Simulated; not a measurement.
LaCuSeO (P4/nmm), PBEsol with spin-orbit coupling, rigid bands. Condition of this run: spin-orbit coupling switched on. Band gap 1.35 eV, N_c = 2.28e19 cm⁻³ and N_v = 1.73e19 cm⁻³ at 300 K, conductivity masses along x (a = (4.02, 0.00, 0.00) Å; b = (0.00, 4.02, 0.00) Å; c = (0.00, 0.00, 8.64) Å) of 0.392 mₑ (electrons) and 0.556 mₑ (holes). Take k_BT = 0.02585 eV.

**Question.** A film of it is 2 nm thick, with its normal along the direction named. Estimate the confinement energies in an infinite well.

**Answer.** ħ²π²/(2m t²) = 0.376 eV·nm²/(m/mₑ × t²) gives 240 meV for electrons and 169 meV for holes, so the gap would widen to about 1.76 eV. Finite barriers and nonparabolic bands lower this, and with several valleys or bands the heaviest mass along the normal sets the lowest level, not this average.

**Question.** What thermal injection velocity √(2k_BT/πm) limits a ballistic channel along the direction named?

**Answer.** 8.59e6 cm/s for electrons and 7.22e6 cm/s for holes, a ratio of √(m_h/m_e) = 1.19, for dilute carriers.

**Question.** What built-in voltage has an abrupt junction with N_A = 1e16 and N_D = 1e17 cm⁻³, all dopants ionised?

**Answer.** V_bi = E_g/e − (k_BT/e) ln(N_c N_v/(N_A N_D)) = 1.35 − 0.02585 × 12.89 = 1.02 V, for the computed gap.

Rigid bands with the computed gap; masses take one relaxation time for all states.

Formula and space group known from diffraction (Crystallography Open Database), not checked to be the room-temperature form: LaCuSeO (P4/nmm).
